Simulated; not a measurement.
Migration barriers: Hf-vacancy pair in bcc W, neutral cell

Defect: Hf-vacancy pair (Hf on one host W site, one W site vacant) in bcc W, neutral cell. Computed with PBE, PAW (plane waves to 420 eV).

Cell of 36 host sites held at the relaxed PBE lattice; a 2×2×3 k-point mesh shifted by half a step; Fermi-Dirac width 0.10 eV, spin-restricted; finite-size errors left in. Energies are static. Spin-orbit coupling is left out. Forms of the defect that were not tried may lie lower.

Barriers: single points on a 3×3×5 k-point mesh shifted by half a step at the bands' geometries.

```json
[
 {"Route": "direct exchange of Hf with the vacancy (Hf-vacancy distance between ideal sites 2.76 Å throughout)", "Start site over the lowest site run (eV)": "0.00", "Hop (Å)": "2.36", "Forward barrier (eV)": "0.85", "Backward barrier (eV)": "0.85", "Neighbours at the start": "2 W at 2.77, W at 2.79, 3 W at 2.85, W at 2.96, 3 W at 3.10, 3 W at 3.28 Å", "Neighbours at the saddle": "4 W at 2.75, 2 W at 2.79, 2 W at 3.41, 4 W at 3.43 Å", "Saddle order": "not checked, on a symmetry element", "Forward, on the band's own sampling (eV)": "0.86"}
]
```

Paths come from nudged elastic bands with a climbing image.  A band can be held on a symmetry element, so unchecked saddle points there may be too high.

The whole set of runs took about 1.2 core-hours (a rough figure).
